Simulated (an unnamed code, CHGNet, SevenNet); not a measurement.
## SrO₂ (I4/mmm, No. 139; structure not from a measured cell): properties by level of theory

| level (code) | lattice parameter a (Å) | lattice parameter c (Å) |
|---|---|---|
| CHGNet-r²SCAN | … | … |
| SevenNet-0 | 3.580 | 6.793 |
| SevenNet-l3i5 | 3.579 | … |
| PBE-D3(BJ) (unnamed code) | … | 6.706 |

Problem. Some entries are withheld; supply them.

Solution. 
- CHGNet-r²SCAN, lattice parameter a (Å): 3.557
- CHGNet-r²SCAN, lattice parameter c (Å): 6.624
- SevenNet-l3i5, lattice parameter c (Å): 6.754
- PBE-D3(BJ) (unnamed code), lattice parameter a (Å): 3.540

Caveats: the relaxation could not lower the start's symmetry, so the cell can be a saddle point above a distorted one (CHGNet-r²SCAN, SevenNet-0, SevenNet-l3i5, PBE-D3(BJ)). The unnamed code's density-functional and Hartree–Fock values are scalar-relativistic unless marked +SOC, with PAW data made under PBE.
